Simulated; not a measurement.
## A self-consistent single point of CsCdCl₃ (Pm-3m, 5 atoms in the cell) with the unnamed code

Method: PBE0, default PAW files made with PBE (plane waves; the unnamed code).

The input file:

Unnamed-code input:
```yaml
# CsCdCl3
crystal:
  lattice:
    - [5.32967900, 0.00000000, 0.00000000]
    - [0.00000000, 5.32967900, 0.00000000]
    - [0.00000000, 0.00000000, 5.32967900]
  atoms:
    - { symbol: Cs, position: [0.00000000, 0.00000000, 0.00000000] }
    - { symbol: Cd, position: [0.50000000, 0.50000000, 0.50000000] }
    - { symbol: Cl, position: [0.00000000, 0.50000000, 0.50000000] }
    - { symbol: Cl, position: [0.50000000, 0.00000000, 0.50000000] }
    - { symbol: Cl, position: [0.50000000, 0.50000000, 0.00000000] }
basis:
  ecutwfc: 420.0 eV
kpoints:
  mp_grid:
    grid: [3, 3, 3]
hamiltonian:
  xc: pbe0
  pseudopotentials:
    kind: paw
scf:
  occupations:
    method: fixed
output:
  forces: true
  eigenvalues: true
  stress: true
```

Output (repeated stretches shortened):

```
WARN output.stress: scf.convergence.dr2_threshold = 1e-7 eV (the SCF's general default) is looser than the 5e-10 eV advised for a printed stress (1e-10 eV for …
WARN output.stress: scf.exx.energy_threshold = 1e-6 eV is looser than the 5e-8 eV advised for a stress under a hybrid functional (1e-8 eV for each atom of the …
WARN dft: RAYON_NUM_THREADS=1 ignored (pool sized by the plan → 1); use --threads N
Pseudopotentials: kind: paw
Pseudopotential: Cs, paw, valence charge 9
Pseudopotential: Cd, paw, valence charge 20
Pseudopotential: Cl, paw, valence charge 7
davidson cushion auto → on  (no smearing: the cushion is to keep the highest requested band from converging to the state above it …
Crystal: 5 atoms, lattice volume = 151.392 Å³
Basis set: ecut = 420 eV, 2945 PW (Γ), exchange–correlation on 72×72×72 points (8 copies of the dense FFT grid, shifted against one another)
Bands: 30, of which v1, the nominal top of the filled ones, is band 25 counted from 1 (24 counted from 0)
Symmetry: 48 space group operations
Space group: Pm-3m (ITA 221), of the structure as read, at distance tolerance 5.3e-5 Å
k-points: 4 of 27
PAW frozen core: Cs, regenerated for the run's functional, and the local potential with it
PAW frozen core: Cd, regenerated for the run's functional, and the local potential with it
PAW frozen core: Cl, regenerated for the run's functional, and the local potential with it
Initial density: superposition of atomic densities (neutral atoms: chi_scale 0, normalization atom), corrected by the library's trained network
Initial wavefunctions: pseudopotential atomic-orbital guess
Eigensolver: davidson
Functional: x = pbe(κ = 0.804, μ = 0.2195149727645171), c = pbe(β = 0.06672455060314922), warm-up for x = 0.75 pbe(κ = 0.804, μ = 0.2195149727645171) + 0.25 exact, c = pbe(β = 0.06672455060314922)
   [... inner SCF lines left out ...]
SCF 1 stopped early in 2 iterations: F = -17171.157394 eV  dr2 = 2.83e-5
Functional: x = 0.75 pbe(κ = 0.804, μ = 0.2195149727645171) + 0.25 exact, c = pbe(β = 0.06672455060314922)
Exchange kernel: α = 0.2500, full range, Wigner–Seitz truncation, v(0) = 8761.6820 eV·Å³, q-mesh 3×3×3, nearest image of the exchange supercell L = 15.99 Å, …
SCF 2 stopped early in 6 iterations: F = -17181.140076 eV  dr2 = 2.89e-6
hybrid outer 1: dexx = +1.958e-2 eV, tail = 4.10e-5 eV
Exchange kernel: α = 0.2500, full range, Wigner–Seitz truncation, v(0) = 8761.6820 eV·Å³, q-mesh 3×3×3, nearest image of the exchange supercell L = 15.99 Å, …
SCF 3 converged in 4 iterations: F = -17181.140148 eV  dr2 = 4.01e-9
hybrid outer 2: dexx = +7.157e-7 eV, tail = 4.24e-8 eV, Δε = 3.30e-3 eV (about 1.22e-4 eV left of the loop's levels)
hybrid SCF converged: 2 outer / 10 inner (+2 warm-up), last move |dexx| = 7.16e-7 eV, tail = 4.24e-8 eV
Stability not checked (fock_operator)
Free energy (F): -17181.140148 eV
Frozen-core exchange: fock
Harris-Foulkes:  -17181.140148 eV  (|F-HF|=1.12e-9)
Internal energy: -17181.140148 eV  (E = F + TS)
E sigma→0 (E₀):  -17181.140148 eV
Fermi energy:    1.550436 eV
--- Per-component energies (eV) ---
  E_band       = -773.120591
  E_kinetic    = 1130.271109
  E_local      = -5766.355121  (includes V_loc(G=0)·N_el)
  E_nonlocal   = 151.438879
  E_hartree    = 2552.029480
  E_xc         = -517.596063
  E_vxc        = -550.171268  (∫ρ·V_xc dr)
  E_exx        = -171.185697  (= α·E_x^exact, valence–valence)
  E_paw        = -11123.937198  (= ΣΔE_a)
  E_vpaw       = -499.996409  (= ΣTr[D̂ρ^β])
  E_aug_tail   = 0.000280  (compensation charges beyond the density's cutoff)
  E_ewald      = -3434.721374
  E_core_change = -1.084440  (= ΣΔE_core)
  E_smearing   = -0.000000  (= −TS)
  E_closure    = -0.000002  (closes the sum)
  Σ components = -17181.140148   (vs F -17181.140148, Δ=0.00e0)
--- Forces (eV/Å), atoms counted from 1 ---
  atom   1  Cs    -0.00000000     0.00000000     0.00000000
   [... zero for the other atoms too ...]
  max |Σ_I F_I| component: 4.29e-28 eV/Å
--- Stress (GPa, compression-positive) ---
       -0.863639       0.000000       0.000000
       -0.000000      -0.863639       0.000000
        0.000000       0.000000      -0.863639
  P = ⅓ Tr σ = -0.8636 GPa (-8.636 kbar)
  The stress holds the Pulay correction. Without it, at fixed plane waves, as pw.x and ABINIT print it: P = -0.9037 GPa
--- Band table (eV) ---
  k-point 0: bands = ["-103.6373", "-63.3857", "-63.3857", "-63.3857", "-18.3640", "-12.7581", "-12.2814", "-12.2814", "-5.6922", "-5.6922", "-5.6922", "-5.4808", "-5.4808", "-4.2468", "-4.2468", "-4.2468", "-0.8041", "-0.8041", "-0.8041", "0.9778", [...]
  k-point 1: bands = ["-103.6373", "-63.3858", "-63.3858", "-63.3858", "-18.3586", "-12.6644", "-12.3148", "-12.2779", "-5.9097", "-5.7170", "-5.7170", "-5.6918", "-5.4809", "-4.1950", "-4.1950", "-4.1817", "-0.7430", "-0.7430", "-0.4916", "0.6234", [...]
  k-point 2: bands = ["-103.6373", "-63.3859", "-63.3859", "-63.3859", "-18.3542", "-12.5540", "-12.3234", "-12.3016", "-6.0351", "-5.7396", "-5.7327", "-5.7149", "-5.7129", "-4.2493", "-4.1998", "-4.1632", "-1.4988", "-0.5853", "0.1977", "0.5944", [...]
  k-point 3: bands = ["-103.6373", "-63.3859", "-63.3859", "-63.3859", "-18.3505", "-12.4512", "-12.3161", "-12.3161", "-6.0332", "-6.0332", "-5.7455", "-5.7455", "-5.7382", "-4.2852", "-4.2852", "-4.2212", "-2.4614", "0.2844", "0.4931", "0.4931", [...]
```

The run converged, with 12 iterations in all over 3 SCF loops.

CsCdCl₃ is known as a hexagonal perovskite; the cell here is the ideal cubic one. It comes from a database of computed structures (which also holds hypothetical and non-ambient phases and stackings), without a prior relaxation at this level. Its lattice was rescaled by a random factor within 2.5 % of one. The unnamed code's pressure includes its estimate of the finite-basis (Pulay) stress. Another mesh or the band path of this cell gives a smaller band gap than the levels on this 3×3×3 mesh, so the gap is not converged in the mesh.

Cost on one core of a shared machine: roughly 60 s.
